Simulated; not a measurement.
Pressure series in YNi2B2C

Consider YNi$_{2}$B$_{2}$C (space group I4/mmm, No. 139; a = 3.502 Å, c = 10.330 Å; non-magnetic; a cell from a computed database, its experimental status unchecked).

Cell and atoms are relaxed at each pressure.

The values are results of PBEsol, PAW, 420 eV (spin-orbit coupling left out), not measurements.

Notes on the quantities. enthalpy: H = E + PV relative to the base's energy.

```csv
case,volume per atom,enthalpy
base,10.55 Å³,–
pressure −2 GPa,10.66 Å³,-0.13 eV/atom
pressure −1 GPa,10.61 Å³,-0.07 eV/atom
pressure 0.3 GPa,10.54 Å³,+0.02 eV/atom
pressure 0.7 GPa,10.52 Å³,+0.05 eV/atom
pressure 1.5 GPa,10.48 Å³,+0.10 eV/atom
pressure 3 GPa,10.40 Å³,+0.20 eV/atom
pressure 5 GPa,10.31 Å³,+0.33 eV/atom
pressure 7.5 GPa,10.19 Å³,+0.49 eV/atom
pressure 10 GPa,10.09 Å³,+0.64 eV/atom
```

Load acts through the strain it causes; cell and atoms are relaxed under it. Stability against distortions was not tested. No other phases were tried under pressure. Starting moments died away, wholly or in part, for the base; another magnetic solution may exist. The final runs are not spin-polarised. An odd electron count without spin: YNi2B2C.
